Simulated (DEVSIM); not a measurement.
Device: Ni/ZrO2/SiO2/p-Si capacitor, at 300 K.

Layer 1 from the left is ZrO2, thickness (nm) 4.20. Layer 2 from the left is SiO2, thickness (nm) 1.10. Layer 3 from the left is Si, thickness (nm) 1200, Na (cm⁻³) 2.3e17.

Metal gate on the left, work function 5.1 eV. Fixed charge at the semiconductor interface -7.2e11 cm⁻² (in units of +e); no interface traps.

Constants are typed, rounded textbook-type inputs, not results; the design itself was drawn at random and stands for no fabricated device. Values at 300 K.

ZrO2: gap (eV) 5.7, affinity (eV) 2.6, permittivity 25. SiO2: gap (eV) 9, affinity (eV) 0.9, permittivity 3.9. Si: gap (eV) 1.124, affinity (eV) 4.05, permittivity 11.7, Nc (cm⁻³) 2.86e19, Nv (cm⁻³) 3.1e19.

Model (solved in DEVSIM): 1D Poisson equation in equilibrium, Boltzmann statistics, complete ionisation; no quantum confinement or tunnelling. Metal contacts follow the ideal Schottky-Mott rule: no Fermi-level pinning, no interface dipoles.

### Question
What does the simulation give for the minimum of the low-frequency capacitance, the threshold voltage (band bending 2φF), the flat-band voltage?

### Answer
minimum of the low-frequency capacitance 0.151 μF/cm²; threshold voltage (band bending 2φF) 1.11 V; flat-band voltage 0.11 V.
